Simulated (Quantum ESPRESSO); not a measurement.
**A self-consistent single point of HfMo₂ (Fmmm, 3 atoms in the cell) with Quantum ESPRESSO**

Method: PBEsol, GBRV 1.5 ultrasoft (PBESOL) pseudopotentials (plane waves; Quantum ESPRESSO).

This input was run:

```fortran
&CONTROL
  calculation = 'scf'
  prefix = 'scf'
  outdir = './tmp/'
  pseudo_dir = './'
  tprnfor = .true.
  tstress = .true.
/
&SYSTEM
  ibrav = 0
  nat = 3
  ntyp = 2
  ecutwfc = 40
  ecutrho = 320
  occupations = 'smearing'
  smearing = 'fd'
  degauss = 0.0099958
/
&ELECTRONS
  conv_thr = 1.0d-10
  mixing_beta = 0.7
/
ATOMIC_SPECIES
Hf   178.4900  hf_pbesol_v1.uspp.F.UPF
Mo    95.9500  mo_pbesol_v1.uspp.F.UPF
ATOMIC_POSITIONS {bohr}
Hf    0.0000000000    0.0000000000    0.0000000000
Mo    3.0571138867    4.5456795010    8.3438227751
Mo    3.0571138867    4.5456795010   17.2892538588
K_POINTS {automatic}
7 7 7  1 1 1
CELL_PARAMETERS {angstrom}
   0.0000000000     2.4054700000     6.7822200000
   1.6177550000     0.0000000000     6.7822200000
   1.6177550000     2.4054700000     0.0000000000
```

Log, with long lists cut:

```
     Message from routine setup:
     using ibrav=0 with symmetry is DISCOURAGED, use correct ibrav instead
     G-vector sticks info
     --------------------
     sticks:   dense  smooth     PW     G-vecs:    dense   smooth      PW
     Sum        1823     907    341                34489    12137    2827

     bravais-lattice index     =            0
     lattice parameter (alat)  =      13.5988  a.u.
     unit-cell volume          =     356.2141 (a.u.)^3
     number of atoms/cell      =            3
     number of atomic types    =            2
     number of electrons       =        40.00
     number of Kohn-Sham states=           24
     kinetic-energy cutoff     =      40.0000  Ry
     charge density cutoff     =     320.0000  Ry
     scf convergence threshold =      1.0E-10
     mixing beta               =       0.7000
     number of iterations used =            8  plain     mixing
     Exchange-correlation= SLA  PW   PSX  PSC
                           (   1   4  10   8   0   0   0)

     crystal axes: (cart. coord. in units of alat)
               a(1) = (   0.000000   0.334271   0.942477 )
               a(2) = (   0.224808   0.000000   0.942477 )
               a(3) = (   0.224808   0.334271   0.000000 )

     reciprocal axes: (cart. coord. in units 2 pi/alat)
               b(1) = ( -2.224121  1.495792  0.530517 )
               b(2) = (  2.224121 -1.495792  0.530517 )
               b(3) = (  2.224121  1.495792 -0.530517 )

     ./hf_pbesol_v1.uspp.F.UPF
     Pseudo is Ultrasoft + core correction, Zval = 12.0
     Using radial grid of  921 points,  8 beta functions with:
     Q(r) pseudized with  6 coefficients,  rinner =    1.200   1.200   1.200
                                                       1.200   1.200   1.200
                                                       1.200

     ./mo_pbesol_v1.uspp.F.UPF
     Pseudo is Ultrasoft + core correction, Zval = 14.0
     Using radial grid of  889 points,  6 beta functions with:
     Q(r) pseudized with  6 coefficients,  rinner =    1.000   1.000   1.000
                                                       1.000   1.000

     atomic species   valence    mass     pseudopotential
     Hf               12.00   178.49000     Hf( 1.00)
     Mo               14.00    95.95000     Mo( 1.00)

      8 Sym. Ops., with inversion, found

   Cartesian axes

     site n.     atom                  positions (alat units)
         1        Hf     tau(   1) = (   0.0000000   0.0000000   0.0000000  )
         2        Mo     tau(   2) = (   0.2248079   0.3342711   0.6135714  )
         3        Mo     tau(   3) = (   0.2248079   0.3342711   1.2713826  )

     number of k points=   172  Fermi-Dirac smearing, width (Ry)=  0.0100

     Number of k-points >= 100: set verbosity='high' to print them.

     Dense  grid:    34489 G-vectors     FFT dimensions: (  80,  75,  32)

     Smooth grid:    12137 G-vectors     FFT dimensions: (  60,  54,  24)

     Initial potential from superposition of free atoms

     starting charge      37.9981, renormalised to      40.0000

     negative rho (up, down):  1.133E-01 0.000E+00

     Self-consistent Calculation

     iteration #  1     ecut=    40.00 Ry     beta= 0.70
     Davidson diagonalization with overlap
     ethr =  1.00E-02,  avg # of iterations =  2.4

     negative rho (up, down):  1.010E-01 0.000E+00

     total energy              =    -399.00285186 Ry
     estimated scf accuracy    <      49.41028667 Ry

     iteration #  2     ecut=    40.00 Ry     beta= 0.70
     Davidson diagonalization with overlap
     ethr =  1.00E-02,  avg # of iterations =  9.1

     negative rho (up, down):  7.907E-02 0.000E+00

     total energy              =    -420.82887134 Ry
     estimated scf accuracy    <     297.04266620 Ry

     iteration #  3     ecut=    40.00 Ry     beta= 0.70
     Davidson diagonalization with overlap
     ethr =  1.00E-02,  avg # of iterations =  7.8

     negative rho (up, down):  9.731E-02 0.000E+00

     total energy              =    -437.90858844 Ry
     estimated scf accuracy    <      21.20735847 Ry

   [... 22 blocks of this kind left out ...]

     iteration # 26     ecut=    40.00 Ry     beta= 0.70
     Davidson diagonalization with overlap
     ethr =  1.03E-10,  avg # of iterations =  4.7

     negative rho (up, down):  1.124E-01 0.000E+00

     total energy              =    -437.20517798 Ry
     estimated scf accuracy    <          5.8E-10 Ry

     iteration # 27     ecut=    40.00 Ry     beta= 0.70
     Davidson diagonalization with overlap
     ethr =  1.44E-12,  avg # of iterations =  5.1

     negative rho (up, down):  1.124E-01 0.000E+00

     End of self-consistent calculation

     Number of k-points >= 100: set verbosity='high' to print the bands.

     the Fermi energy is    18.3226 ev

!    total energy              =    -437.20517798 Ry
     estimated scf accuracy    <          4.5E-11 Ry
     smearing contrib. (-TS)   =      -0.01208973 Ry
     internal energy E=F+TS    =    -437.19308825 Ry

     The total energy is F=E-TS. E is the sum of the following terms:
     one-electron contribution =     -67.91557909 Ry
     hartree contribution      =      54.98528371 Ry
     xc contribution           =    -113.73064491 Ry
     ewald contribution        =    -310.53214796 Ry

     convergence has been achieved in  27 iterations

     negative rho (up, down):  1.124E-01 0.000E+00

     Forces acting on atoms (cartesian axes, Ry/au):

     atom    1 type  1   force =    -0.00000000    0.00000000    0.00000000
     atom    2 type  2   force =     0.00000000    0.00000000   -0.00637033
     atom    3 type  2   force =     0.00000000    0.00000000    0.00637033

     Total force =     0.009009     Total SCF correction =     0.000017

     negative rho (up, down):  1.124E-01 0.000E+00
          total   stress  (Ry/bohr**3)                   (kbar)     P=      -77.59
  -0.00051227  -0.00000000   0.00000000          -75.36       -0.00        0.00
  -0.00000000  -0.00053498  -0.00000000           -0.00      -78.70       -0.00
   0.00000000  -0.00000000  -0.00053506            0.00       -0.00      -78.71

   JOB DONE.
```

The run converged in 27 iterations.

The starting cell comes from a database of computed structures (which also holds hypothetical and non-ambient phases and stackings), without a prior relaxation at this level. Spin polarisation is off. With a pressure of about -8 GPa the cell is away from its equilibrium volume at this level.

Cost on one core of a shared machine: roughly 9 min.
